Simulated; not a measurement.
The parent structure is BaS in the rock salt structure (space group Fm-3m, No. 225; a = 6.429 Å). Axes: x, y, z lie along the cube axes.

Method: PBE, no spin-orbit coupling.

Before the change:

* **Band gap**: 2.23 eV
* **Valence-band top at Γ**: 0.00, 0.00, 0.00 eV

Modification: a pure shear with ε_xy = ε_yx = 0.0114; the atoms relax in the strained cell.

Question: Estimate the effect on the stress, band gap, valence-band top at Γ and energy relative to the base.

Answer: The stress (xx, yy, zz, yz, xz, xy; compression positive) amounts to (-0.01, -0.01, -0.02, 0.00, 0.00, -0.43) GPa; the band gap decreases by 0.03 eV (2.23 eV → 2.20 eV); the valence-band top at Γ (three highest levels, from the VBM) changes from 0.00, 0.00, 0.00 eV to 0.00, -0.03, -0.05 eV; the energy grows by 1.0 meV/atom.

Whether these cells are dynamically stable was not tested.
